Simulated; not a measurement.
Take MoS2 in the 3R-MoS2 type structure (space group R3m, No. 160; layered, stacked along the Cartesian z axis) as the base.

```
MoS2
1.0
    1.57655     0.91022     5.99710
   -1.57655     0.91022     5.99710
    0.00000    -1.82045     5.99710
Mo S
1 2
Direct
  0.00002   0.00002   0.00002
  0.75355   0.75355   0.75355
  0.57974   0.57974   0.57974
```

Cartesian axes are those of the cell as printed.

The values are results of DFT with PBE-D3(BJ), PAW potentials and a 420 eV plane-wave cutoff, spin-orbit coupling left out, not measurements.

For the base:

| Item | Result |
|---|---|
| Hole mass | 1.0 mₑ along k, 0.59 mₑ across (at T) |
| Band gap | 0.77 eV |
| Shortest interatomic distance | 2.399 Å |

Perturbation: uniaxial strain ε_xx = −5.94 %, all other strain components held at zero; the atoms relax in the strained cell.

Q: What happens to the hole mass?

A: The hole mass becomes 1.2 mₑ along x, 0.57 mₑ along y, 0.89 mₑ along z (at T) (base: 1.0 mₑ along k, 0.59 mₑ across (at T)).

Q: Estimate the effect on the band gap.

A: The band gap grows by 0.01 eV, from 0.77 eV to 0.78 eV.

Q: Estimate the effect on the stress.

A: The stress (xx, yy, zz, yz, xz, xy; compression positive) amounts to (17.62, 3.37, 1.07, 0.43, 0.00, 0.00) GPa.

Q: Estimate the effect on the shortest interatomic distance.

A: The shortest interatomic distance decreases by 0.033 Å (2.399 Å → 2.366 Å).

Masses are band curvatures over ±0.01 Å⁻¹ around the edge. Along k means along the line from Γ to the band edge. Gaps are Kohn–Sham eigenvalue differences; semilocal functionals usually give less than the measured gap. Stability against distortions was not tested.
